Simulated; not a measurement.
Structures of equal composition on the (100) surface of rock-salt TaC: Sc on all Ta sites of the second plane; Sc on all Ta sites of the top plane. The slabs share one bottom face, and each structure is named by its start. These are constructed structures in small cells; real faces may alloy, dewet or reconstruct in larger ones, and not all known structures of the face are among them. Slabs of six atomic planes, Fermi-Dirac smearing of 0.1 eV. Bottom of the slabs: a bare face, its two planes held. Relaxed from the named starts with such symmetry as they have, on meshes of like density; energies extrapolated to zero smearing; no spin-orbit coupling, no U. Spin-polarised runs, if any, are marked in brackets, and their order is one that fits the cell; the others ran without spin.

Host crystal: rock-salt TaC, a metal or without a clear band gap (PBE).

These are PBE (plane waves to 420 eV, PAW) values and carry that method's errors.

Put the candidates in order of energy per 1x1 cell, lowest first, for PBE.

Sc on all Ta sites of the second plane (0.000 eV), Sc on all Ta sites of the top plane (0.388 eV)
